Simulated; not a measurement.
A 31-atom cell of Rh vacancy + Ir on the Rh site in fcc Rh, charge 0, off equilibrium (a step of a relaxation). The numbers are results of PBE, PAW (plane waves to 420 eV), not measurements. 6×6×6 shifted k-points, no spin polarisation. The relaxation began from host sites. No random moves were made, so the site's symmetry is held.

```
31
Lattice="7.660 0.000 0.000 0.000 7.660 0.000 0.000 0.000 7.660" Properties=species:S:1:pos:R:3 pbc="T T T"
Ir     0.000     1.915     1.915
Rh     1.915     0.000     1.915
Rh     1.915     1.915     0.000
Rh     0.000     0.000     3.830
Rh     0.000     1.915     5.745
Rh     1.915     0.000     5.745
Rh     1.915     1.915     3.830
Rh     0.000     3.830     0.000
Rh     0.000     5.745     1.915
Rh     1.915     3.830     1.915
Rh     1.915     5.745     0.000
Rh     0.000     3.830     3.830
Rh     0.000     5.745     5.745
Rh     1.915     3.830     5.745
Rh     1.915     5.745     3.830
Rh     3.830     0.000     0.000
Rh     3.830     1.915     1.915
Rh     5.745     0.000     1.915
Rh     5.745     1.915     0.000
Rh     3.830     0.000     3.830
Rh     3.830     1.915     5.745
Rh     5.745     0.000     5.745
Rh     5.745     1.915     3.830
Rh     3.830     3.830     0.000
Rh     3.830     5.745     1.915
Rh     5.745     3.830     1.915
Rh     5.745     5.745     0.000
Rh     3.830     3.830     3.830
Rh     3.830     5.745     5.745
Rh     5.745     3.830     5.745
Rh     5.745     5.745     3.830
```

Problem. Which atoms (counted from 1) feel the largest forces, and how much energy is released by the end of this relaxation?

Solution. 
```csv
atom,Fx,Fy,Fz,size (eV/Å)
Rh2,-0.24,0.07,-0.16,0.30
Rh3,-0.24,-0.16,0.07,0.30
Rh19,0.24,-0.16,0.07,0.30
Rh18,0.24,0.07,-0.16,0.30
```
Relaxation lowers the energy by 0.029 eV.
